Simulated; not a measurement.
Step 4 of the relaxation of Si interstitial in 2H silicon carbide, charge +4: positions (Å) and forces (eV/Å). These are PBE, PAW (plane waves to 420 eV) values and carry that method's errors. 2×2×2 shifted k-points, no spin polarisation. The relaxation began from host sites, with small random moves. Other starts of this defect can end lower.

```
97
Lattice="9.2765 0.0000 0.0000 0.0000 10.7116 0.0000 0.0000 0.0000 10.1479" Properties=species:S:1:pos:R:3:forces:R:3 pbc="T T T"
Si    -0.0057     1.9303    -0.1598   -0.0233    0.1339   -0.1975
Si    -0.0066     3.6162     2.5500    0.0117   -0.0864    0.0017
Si     1.6626     0.9710     2.6640   -0.1840   -0.0789   -0.0045
Si     1.5640     4.4914     0.0038   -0.0121   -0.0198   -0.0097
C     -0.0054     1.7064     1.8819    0.0001    0.3606    0.1700
C     -0.0061     3.5609     4.4393    0.0005    0.0375   -0.0244
C      1.5457     0.8993     4.5005    0.0259   -0.0024   -0.0454
C      1.5424     4.4446     1.9048   -0.0011    0.0436    0.0197
Si    -0.0060     1.8044     5.1012   -0.0088    0.0019    0.0066
Si    -0.0063     3.6108     7.5778    0.0018   -0.0416   -0.0202
Si     1.5370     0.8944     7.5792   -0.0125   -0.0054    0.1077
Si     1.5503     4.4670     5.0800   -0.0221   -0.0354   -0.0144
C     -0.0065     1.7978     7.0030   -0.0019    0.0230   -0.0493
C     -0.0060     3.6621     9.4895   -0.0037   -0.0446    0.0632
C      1.5189     0.8816     9.5444    0.0808    0.0442   -0.0236
C      1.5448     4.4706     6.9813    0.0129    0.0075   -0.0246
Si    -0.0062     7.1169     0.0178    0.0090    0.0419   -0.1070
Si    -0.0045     8.7808     2.6575   -0.0123    0.1582   -0.0035
Si     1.5511     6.2273     2.5533   -0.0647    0.0085    0.0423
Si     1.6489     9.7475    -0.1624    0.1111   -0.0340   -0.1923
C     -0.0055     7.1056     1.9146   -0.0026   -0.0372    0.0053
C     -0.0059     8.9189     4.4954    0.0092   -0.0030   -0.0413
C      1.5367     6.2472     4.4475    0.0480   -0.0134    0.0292
C      1.4673     9.8638     1.8786    0.3301   -0.1863    0.1775
Si    -0.0059     7.1120     5.1060    0.0035    0.0145    0.0101
Si    -0.0059     8.9261     7.5730    0.0030    0.0133    0.1040
Si     1.5466     6.2501     7.6133   -0.0026    0.0342   -0.0062
Si     1.5515     9.8136     5.0965   -0.0039    0.0013    0.0169
C     -0.0059     7.1432     7.0086    0.0022   -0.1010   -0.0864
C     -0.0053     8.9423     9.5334   -0.0098   -0.0525    0.0280
C      1.5445     6.2656     9.5228   -0.0071   -0.0117   -0.0070
C      1.5460     9.8175     6.9990    0.0360   -0.0141   -0.0615
Si     3.1021     1.8034     0.0219   -0.0504   -0.0060   -0.0970
Si     3.1043     3.5992     2.5603   -0.0563   -0.0612    0.0202
Si     4.6328     0.9043     2.5671   -0.0088   -0.0045    0.0371
Si     4.6322     4.4587     0.0026   -0.0022   -0.0240   -0.0089
C      3.1093     1.8074     1.9189    0.0832    0.0316    0.0219
C      3.0886     3.5729     4.4555    0.0406    0.0302    0.0155
C      4.6321     0.9010     4.4600   -0.0014    0.0095    0.0360
C      4.6323     4.4793     1.9057    0.0051    0.0203    0.0287
Si     3.1063     1.8075     5.1139   -0.0348   -0.0213    0.0306
Si     3.0876     3.5818     7.6203    0.0019   -0.0127    0.0005
Si     4.6320     0.8930     7.6228   -0.0062   -0.0070    0.0079
Si     4.6322     4.4728     5.0852    0.0014    0.0054    0.0492
C      3.0846     1.7880     7.0179    0.0886    0.0306   -0.1038
C      3.0809     3.5685     9.5278   -0.0100   -0.0062   -0.0029
C      4.6316     0.8910     9.5335    0.0017   -0.0036   -0.0079
C      4.6320     4.4610     6.9891    0.0018    0.0003   -0.0342
Si     3.1012     7.1092    -0.0001    0.0062   -0.0011   -0.0277
Si     3.1150     8.9017     2.5439   -0.0267    0.0412    0.0060
Si     4.6327     6.2517     2.5451    0.0022    0.1468    0.0483
Si     4.6323     9.8322     0.0042   -0.0036    0.0047   -0.0577
C      3.0747     7.1485     1.9004    0.0198   -0.0225    0.0102
C      3.0757     8.9341     4.4310    0.0190   -0.0037   -0.0114
C      4.6327     6.2557     4.4399   -0.0008   -0.0547    0.0204
C      4.6323     9.8340     1.9040    0.0056   -0.0563    0.0068
Si     3.0865     7.1301     5.0727   -0.0204    0.0274   -0.0242
Si     3.1113     8.9075     7.5706   -0.0621    0.0073   -0.0229
Si     4.6322     6.2423     7.6048    0.0038   -0.0407   -0.0144
Si     4.6326     9.8296     5.0694   -0.0017    0.0226   -0.0523
C      3.0877     7.1362     6.9742    0.0109    0.0042   -0.0206
C      3.1492     8.8867     9.4857    0.0061    0.0061    0.0343
C      4.6322     6.2313     9.5138    0.0070   -0.0014    0.0017
C      4.6323     9.8255     6.9699   -0.0024    0.0271   -0.0399
Si     6.1617     1.8024     0.0215    0.0500    0.0075   -0.0930
Si     6.1608     3.5988     2.5598    0.0409   -0.0539    0.0240
Si     7.6038     0.9716     2.6623    0.1746   -0.0922    0.0142
Si     7.6997     4.4916     0.0035    0.0198   -0.0275   -0.0116
C      6.1557     1.8071     1.9188   -0.0760    0.0343    0.0142
C      6.1758     3.5729     4.4552   -0.0397    0.0306    0.0157
C      7.7186     0.8993     4.4996   -0.0171   -0.0011   -0.0394
C      7.7217     4.4455     1.9047    0.0056    0.0386    0.0185
Si     6.1578     1.8076     5.1135    0.0420   -0.0247    0.0190
Si     6.1763     3.5811     7.6199   -0.0030   -0.0012    0.0056
Si     7.7257     0.8946     7.5790    0.0268    0.0000    0.1063
Si     7.7140     4.4670     5.0798    0.0210   -0.0375   -0.0098
C      6.1788     1.7880     7.0166   -0.0843    0.0291   -0.0920
C      6.1830     3.5678     9.5278    0.0121    0.0012   -0.0080
C      7.7436     0.8826     9.5430   -0.0525    0.0333   -0.0149
C      7.7192     4.4704     6.9813   -0.0132    0.0077   -0.0271
Si     6.1639     7.1095    -0.0004   -0.0193   -0.0009   -0.0254
Si     6.1505     8.9034     2.5435    0.0343    0.0267    0.0065
Si     7.7139     6.2284     2.5538    0.0607    0.0066    0.0335
Si     7.6163     9.7477    -0.1637   -0.0964   -0.0130   -0.1715
C      6.1904     7.1498     1.9004   -0.0184   -0.0308    0.0085
C      6.1895     8.9346     4.4307   -0.0171   -0.0025   -0.0108
C      7.7279     6.2475     4.4478   -0.0450   -0.0161    0.0284
C      7.8002     9.8643     1.8776   -0.3446   -0.1880    0.1800
Si     6.1786     7.1308     5.0728    0.0127    0.0223   -0.0219
Si     6.1533     8.9082     7.5706    0.0584   -0.0074   -0.0270
Si     7.7183     6.2501     7.6129   -0.0072    0.0362   -0.0059
Si     7.7141     9.8136     5.0966   -0.0101    0.0113    0.0108
C      6.1769     7.1365     6.9745   -0.0101    0.0043   -0.0259
C      6.1151     8.8870     9.4853    0.0062    0.0058    0.0409
C      7.7201     6.2657     9.5222    0.0051   -0.0146   -0.0002
C      7.7186     9.8175     6.9993   -0.0328   -0.0112   -0.0683
Si    -0.0042     0.0110     1.1346   -0.0142   -0.0183    0.4144
```

The cell's energy here lies 0.039 eV above the relaxed end, reached after 7 steps.
